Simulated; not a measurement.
Carrier properties of Si (P6_3/mmc)

```
CELL_PARAMETERS angstrom
      3.82495     0.00000     0.00000
     -1.91247     3.31250     0.00000
      0.00000     0.00000     6.32372
ATOMIC_POSITIONS crystal
  Si 0.33333 0.66667 0.00049
  Si 0.66667 0.33333 0.50049
  Si 0.33333 0.66667 0.37451
  Si 0.66667 0.33333 0.87451
```

The numbers are results of r2SCAN with spin-orbit coupling, rigid bands (plane waves, PAW), not measurements. Geometry: cell and atoms relaxed with PBEsol.

The band gap comes out as 0.58 eV and the electron conductivity mass (300 K, dilute) comes out as 0.20 (x), 0.20 (y), 1.12 (z) mₑ. The hole conductivity mass (300 K, dilute) is 0.38 (x), 0.38 (y), 0.56 (z) mₑ, the effective density of states N_c (300 K) is 2.8e19 cm⁻³ and the effective density of states N_v (300 K) is 7.9e18 cm⁻³. The density-of-states mass, electrons comes out as 1.09 mₑ, the density-of-states mass, holes is 0.46 mₑ and the Seebeck coefficient, n-type 1e19 cm⁻³, 300 K is -304 μV/K. The Seebeck coefficient, p-type 1e19 cm⁻³, 300 K comes out as 239 μV/K and the best p-type power factor at 300 K for τ = 10 fs (best axis; densities from 1e16 to 1e21 cm⁻³ tried, whether or not they can be reached) comes out as 5.7 μW/(cm·K²) at 3e19 cm⁻³.

Rigid bands; masses and Seebeck coefficients take one relaxation time τ for all states and one kind of carrier; polarons and phonon drag are left out. Geometry: cell and atoms relaxed with PBEsol.

Si (P6_3/mmc) is not the form stable at room temperature and pressure; it is a metastable, high-pressure, high- or low-temperature or hypothetical form.
